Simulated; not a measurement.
Consider a (110) superlattice of 4 layers of Ge and 10 of GaAs (both in the zinc blende type), in-plane lattice that of Ge; the cell holds Ge8Ga10As10; the substrate's cell, relaxed on its own mesh, departs from cubic by 0.3 %.

Calculation: PBE (plane waves to 420 eV, PAW). Scalar-relativistic, without spin–orbit coupling; PBE gaps are too small against experiment. Its k-point mesh 8×6×1, Fermi–Dirac width 0.01 eV.

**Question.** Predict its period and gap.

**Answer.** The period is 28.49 Å and the in-plane lattice vector is 4.078 Å. The strain of bulk GaAs held on this lattice, in plane and along the normal comes out as +0.37 and +0.09 %, then -0.12 % and the PBE gap of the superlattice over the mesh and listed points off it is under 0.05 eV.
